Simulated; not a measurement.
A computed series for SnTe: response to strain

The reference is SnTe in the rock salt structure (space group Fm-3m, No. 225; a = 6.409 Å). Axes: x, y, z lie along the cube axes.

Strains are applied to the cell and any free atomic positions relax; under biaxial strain the out-of-plane vector relaxes too.

Computed with PBE, PAW, 420 eV (no SOC), earlier PAW set.

Notes on the quantities. energy relative to the base: free energy F; pressure: mean of the normal stresses, compression positive.

```tsv
variant	energy relative to the base	band gap	pressure	space group	volume per atom
base	0 meV/atom	0.05 eV	0.01 GPa	Fm-3m (No. 225)	32.91 Å³
biaxial strain +0.51 %, plane normal [001], relaxed out of plane	+0.6 meV/atom	0.08 eV	-0.38 GPa	I4/mmm (No. 139)	33.24 Å³
biaxial strain +0.92 %, plane normal [111], relaxed out of plane	+1.1 meV/atom	zero	-0.4 GPa	R-3m (No. 166)	33.23 Å³
isotropic strain −1.05 %	+4.3 meV/atom	zero	1.4 GPa	Fm-3m (No. 225)	31.88 Å³
isotropic strain +0.17 %	+0.1 meV/atom	0.07 eV	-0.20 GPa	Fm-3m (No. 225)	33.08 Å³
isotropic strain +1.05 %	+3.9 meV/atom	0.14 eV	-1.18 GPa	Fm-3m (No. 225)	33.96 Å³
isotropic strain +5.85 %	+105 meV/atom	0.44 eV	-4.74 GPa	Fm-3m (No. 225)	39.03 Å³
uniaxial strain ε_yy = +3.70 %	+14 meV/atom	0.09 eV	-1.21 GPa	I4/mmm (No. 139)	34.13 Å³
uniaxial strain ε_zz = +0.88 %	+0.9 meV/atom	0.07 eV	-0.33 GPa	I4/mmm (No. 139)	33.20 Å³
tensor shear ε_yz = −0.71 %	+0.3 meV/atom	zero	0.0 GPa	Immm (No. 71)	32.91 Å³
```

Spin-orbit coupling, missing from the scalar runs, can matter with Te. Stability against distortions was not tested. All final runs are without spin polarisation. Gaps under 0.05 eV, about the width of the smearing, are given as zero. A zero or small gap of SnTe can be the functional's error rather than a property of the material.
